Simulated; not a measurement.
Antiferromagnetic (type II) rock-salt FeO, treated with PBEsol-D3(BJ) (plane waves, PAW).

Settings: plane-wave cutoff 520 eV, 14×14×14 k mesh, Fermi–Dirac smearing 0.01 eV, spin-polarised with opposed moments, scalar-relativistic PAW data made under PBE.

Cell (relaxed at this level):

```cif
data_Fe2O2
_chemical_formula_sum 'Fe2 O2'
_space_group_name_H-M_alt 'P 1'
_space_group_IT_number 1
_cell_length_a 5.67426
_cell_length_b 5.67426
_cell_length_c 5.67426
_cell_angle_alpha 28.266
_cell_angle_beta 28.266
_cell_angle_gamma 28.266
loop_
_space_group_symop_operation_xyz
  'x, y, z'
loop_
_atom_site_label
_atom_site_type_symbol
_atom_site_fract_x
_atom_site_fract_y
_atom_site_fract_z
_atom_site_occupancy
Fe1 Fe 0.00000 0.00000 0.00000 1
Fe2 Fe 0.50000 0.50000 0.50000 1
O1 O 0.25000 0.25000 0.25000 1
O2 O 0.75000 0.75000 0.75000 1
```
Starting moments (μB, in the order of the record's atoms Fe Fe O O): 4.0 -4.0 0.0 0.0.

Q: Estimate the bulk modulus B0, magnetic moment (largest site, within a sphere) and pressure derivative B′ of the bulk modulus that the calculation returns.

A: 
- bulk modulus B0: 196 GPa
- magnetic moment (largest site, within a sphere): 3.18 μB
- pressure derivative B′ of the bulk modulus: 3.8

The run finds no gap.

Measured, for comparison: bulk modulus 179 ± 1 GPa (300 K, copied from a table, unchecked, parameter at 300 K and zero pressure of a thermodynamic fit to measurements, isothermal; as tabulated in BurnMan's mineral tables). Computed (rounded) less measured: bulk modulus not scored (unchecked).

Note: the gap of the solid is closed in this run; this level leaves the solid without a gap, although one is measured; the bulk modulus comes from volumes at which shape and atoms were relaxed.

Moments are spin moments.

The computed numbers hold no vibrational or temperature effects.
